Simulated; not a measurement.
```xyz
96
Lattice="7.7903 0.0000 0.0000 0.0000 7.7903 0.0000 0.0000 0.0000 32.5760" Properties=species:S:1:pos:R:3 pbc="T T T"
Zn     0.0000     0.0000    32.6800
Al     0.0000     3.8952     0.0237
Al     3.8952     0.0000     0.0237
Zn     3.8952     3.8952    32.6800
P      1.9685     0.0000     1.3418
P      1.9267     3.8952     1.3418
P      5.8219     0.0000     1.3418
P      5.8636     3.8952     1.3418
Al     1.9476     1.9476     2.7162
Al     1.9476     5.8428     2.7162
Al     5.8428     1.9476     2.7162
Al     5.8428     5.8428     2.7162
P      0.0000     1.9370     4.0922
P      0.0000     5.8534     4.0922
P      3.8952     1.9582     4.0922
P      3.8952     5.8322     4.0922
Al     0.0000     0.0000     5.4766
Al     0.0000     3.8952     5.4592
Al     3.8952     0.0000     5.4592
Al     3.8952     3.8952     5.4766
P      1.9512     0.0000     6.8440
P      1.9440     3.8952     6.8440
P      5.8392     0.0000     6.8440
P      5.8463     3.8952     6.8440
Al     1.9476     1.9476     8.2201
Al     1.9476     5.8428     8.2201
Al     5.8428     1.9476     8.2201
Al     5.8428     5.8428     8.2201
P      0.0000     1.9512     9.5961
P      0.0000     5.8392     9.5961
P      3.8952     1.9440     9.5961
P      3.8952     5.8463     9.5961
Al     0.0000     0.0000    10.9636
Al     0.0000     3.8952    10.9809
Al     3.8952     0.0000    10.9809
Al     3.8952     3.8952    10.9636
P      1.9370     0.0000    12.3480
P      1.9582     3.8952    12.3480
P      5.8534     0.0000    12.3480
P      5.8322     3.8952    12.3480
Al     1.9476     1.9476    13.7240
Al     1.9476     5.8428    13.7240
Al     5.8428     1.9476    13.7240
Al     5.8428     5.8428    13.7240
P      0.0000     1.9685    15.0983
P      0.0000     5.8219    15.0983
P      3.8952     1.9267    15.0983
P      3.8952     5.8636    15.0983
Zn     0.0000     0.0000    16.3362
Al     0.0000     3.8952    16.4165
Al     3.8952     0.0000    16.4165
Zn     3.8952     3.8952    16.3362
S      1.9947     0.0000    17.7970
S      1.9005     3.8952    17.7970
S      5.7956     0.0000    17.7970
S      5.8899     3.8952    17.7970
Zn     1.9476     1.9476    19.1392
Zn     1.9476     5.8428    19.1392
Zn     5.8428     1.9476    19.1392
Zn     5.8428     5.8428    19.1392
S      0.0000     1.9357    20.4822
S      0.0000     5.8547    20.4822
S      3.8952     1.9595    20.4822
S      3.8952     5.8308    20.4822
Zn     0.0000     0.0000    21.8340
Zn     0.0000     3.8952    21.8143
Zn     3.8952     0.0000    21.8143
Zn     3.8952     3.8952    21.8340
S      1.9515     0.0000    23.1661
S      1.9437     3.8952    23.1661
S      5.8389     0.0000    23.1661
S      5.8466     3.8952    23.1661
Zn     1.9476     1.9476    24.5081
Zn     1.9476     5.8428    24.5081
Zn     5.8428     1.9476    24.5081
Zn     5.8428     5.8428    24.5081
S      0.0000     1.9515    25.8501
S      0.0000     5.8389    25.8501
S      3.8952     1.9437    25.8501
S      3.8952     5.8466    25.8501
Zn     0.0000     0.0000    27.1821
Zn     0.0000     3.8952    27.2019
Zn     3.8952     0.0000    27.2019
Zn     3.8952     3.8952    27.1821
S      1.9357     0.0000    28.5340
S      1.9595     3.8952    28.5340
S      5.8547     0.0000    28.5340
S      5.8308     3.8952    28.5340
Zn     1.9476     1.9476    29.8770
Zn     1.9476     5.8428    29.8770
Zn     5.8428     1.9476    29.8770
Zn     5.8428     5.8428    29.8770
S      0.0000     1.9947    31.2192
S      0.0000     5.7956    31.2192
S      3.8952     1.9005    31.2192
S      3.8952     5.8899    31.2192
```

Levels used, each named beside its values: PBE (plane waves to 420 eV, PAW); HSE06 (plane waves to 420 eV, PAW). Geometries and values that name no level are of the first. No spin–orbit coupling; PBE gaps are too small against experiment. Its k-point mesh 3×3×1, Fermi–Dirac width 0.01 eV. HSE06 ran on meshes of its own (5×5×4); its edges and gaps are taken over the mesh and over extra points off it, mostly where PBE has its edges.

**Question.** This cell holds two materials in layers. Name them, and give its gap and band alignment.

**Answer.** A (001) superlattice of 6 double layers of AlP and 6 of ZnS (both in the zinc blende type), in-plane lattice that of AlP; at each interface one plane holds the two cations half and half, in a c2x2 pattern; the cell holds Zn24Al24P24S24. Offsets are the edge of ZnS less that of AlP.
The strain of bulk ZnS held on this lattice, in plane and along the normal is +1.19 %, then -1.39 %. The PBE gap of the superlattice over the mesh and listed points off it is 1.54 eV and the valence offset, ZnS less AlP (PBE) comes out as -0.85 eV. The conduction offset, ZnS less AlP (PBE) is -0.57 eV and the alignment (PBE) comes out as type II (staggered). The valence offset, ZnS less AlP (HSE06 edges on the PBE line-up) is -1.10 eV and the conduction offset, ZnS less AlP (HSE06 edges on the PBE line-up) is -0.30 eV. The alignment (HSE06 edges on the PBE line-up) is type II (staggered).
